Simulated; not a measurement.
Cost and result by functional for the adsorption energy of H on the unreconstructed (001) surface of TiAl3 (top plane 2 Al), one in a 2x2 cell, on top of an Al atom, in the program (plane waves, PAW). Energies are against half an H2 molecule; negative means bound. Symmetry held H on this site in the relaxation, so it need not be the most stable one. Single points on the PBE structure, on one kind of machine; costs are rough ratios of the slab run's core time (references not counted) to the cheapest single point. r2SCAN's cost holds its higher cutoff (500 against 420 eV). The yardstick is r2SCAN, the highest level run here, not a measurement. No spin polarisation.

| functional | relative cost | adsorption energy (eV) | less r2SCAN (eV) |
|---|---|---|---|
| RPBE | 1 | 0.08 | 0.09 |
| r2SCAN | 2 | -0.02 | 0.00 |
| PBE (the relaxed run's value) | – | 0.02 | 0.03 |

RPBE's value differs from r2SCAN's by 0.09 eV, PBE's by 0.03 eV. Closeness to the yardstick is no proof of accuracy.

The program is an electronic-structure code.
